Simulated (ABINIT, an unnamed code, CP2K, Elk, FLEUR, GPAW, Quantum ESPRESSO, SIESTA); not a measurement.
# One structure in several programs: SrZn2 (Imma, 6 atoms in the cell)

Self-consistent single point, at a second geometry (lattice scaled by 0.98). First geometry:

```
CELL_PARAMETERS angstrom
     -2.31374     3.77277     3.73921
      2.31374    -3.77277     3.73921
      2.31374     3.77277    -3.73921
ATOMIC_POSITIONS crystal
  Sr 0.30347 0.05347 0.25000
  Sr 0.69653 0.94653 0.75000
  Zn 0.73249 0.66359 0.06890
  Zn 0.26751 0.33641 0.93110
  Zn 0.09469 0.66359 0.43110
  Zn 0.90531 0.33641 0.56890
```

Shared settings, as the unnamed code writes them: kpoints.mp_grid.grid = 4 4 4; scf.occupations.method = fermi_dirac; scf.occupations.width = 0.0073 Ry. Potentials and cutoffs stand in the table.

```
code                                                                                                                                      model  ΔF from the first geometry (meV/atom)  pressure (GPa)  largest force (eV/Å)           cutoff
----------------  -----------------------------------------------------------------------------------------------------------------------------  -------------------------------------  --------------  --------------------  ---------------
unnamed                                                                                                         PBEsol, PAW files made with PBE                                   26.5            5.13                 0.254          default
Elk                                                             PBEsol, all-electron FP-LAPW, Elk's shipped species files, default APW+lo basis                                   26.0               –                     –         rgkmax 7
Quantum ESPRESSO                                                                           PBEsol, GBRV 1.5 ultrasoft (PBESOL) pseudopotentials                                   26.9            4.81                 0.255            50 Ry
CP2K                                                                 PBEsol, GPW, DZVP-MOLOPT-SR-GTH basis, GTH-PBE potentials (GTH_POTENTIALS)                                   32.0            5.92                 0.257      grid 600 Ry
FLEUR                                                                           PBEsol, all-electron FLAPW (FLEUR), scalar-relativistic valence                                   26.6               –                 0.255  Kmax 4.3 1/bohr
GPAW                                                                                      PBEsol, GPAW PAW datasets PBEsol (made by gpaw-setup)                                   28.7            5.49                 0.268           850 eV
ABINIT                                                                                       PBEsol, PAW (JTH v2.0 PBE PAW, files made for PBE)                                   26.0            5.05                 0.253            30 Ha
SIESTA            GGA PBEsol, numerical atomic orbitals DZP, PseudoDojo PBEsol standard norm-conserving potentials (rewritten from UPF to PSML)                                   18.1            4.16                 0.184      grid 300 Ry
```

For Quantum ESPRESSO (by 0.4 GPa) the energy change implies a higher mean pressure, against the two pressures, than for the other programs: a sign of finite-basis (Pulay) stress.

Size of the force on each atom (eV/Å): Sizes of forces hide their directions.

```
code                Sr1    Sr2    Zn3    Zn4    Zn5    Zn6
----------------  -----  -----  -----  -----  -----  -----
unnamed           0.254  0.254  0.090  0.090  0.090  0.090
Quantum ESPRESSO  0.255  0.255  0.094  0.094  0.094  0.094
CP2K              0.257  0.257  0.084  0.084  0.084  0.084
FLEUR             0.255  0.255  0.090  0.090  0.090  0.090
GPAW              0.268  0.268  0.087  0.087  0.087  0.087
ABINIT            0.253  0.253  0.089  0.089  0.089  0.089
SIESTA            0.184  0.184  0.182  0.182  0.179  0.179
```

A dash marks a value that a program does not give, or that is left out as unsure.

The spread over the programs that give each value: ΔF from the first geometry within 13.9 meV/atom; pressure within 1.76 GPa; largest force within 0.084 eV/Å.

CP2K and SIESTA use small atom-centred bases, whose incompleteness enters pressures, forces and empty levels differently from a plane-wave cutoff. Elk and FLEUR treat all electrons, but the usual bases taken here (sphere radii, linearisation, local orbitals, empty states) were not tested for convergence, so the values are no reference for the others. The unnamed code's pressure is given at a fixed set of plane waves, as the other plane-wave codes print theirs; with its correction for the finite basis it is 5.17 GPa. In the force vectors, SIESTA (by 0.439) lies more than 0.08 eV/Å from the median of the plane-wave programs.

The shared mesh is coarse (it stands for a supercell whose shortest vector is 18 Å), so the values are not converged in it.

The starting cell comes from a database of computed structures (which also holds hypothetical and non-ambient phases and stackings), without a prior relaxation at this level. Its lattice was rescaled by a random factor within 2.5 % of one. For this run, on top of that: lattice scaled by 0.98.

Keys are those of the unnamed code.
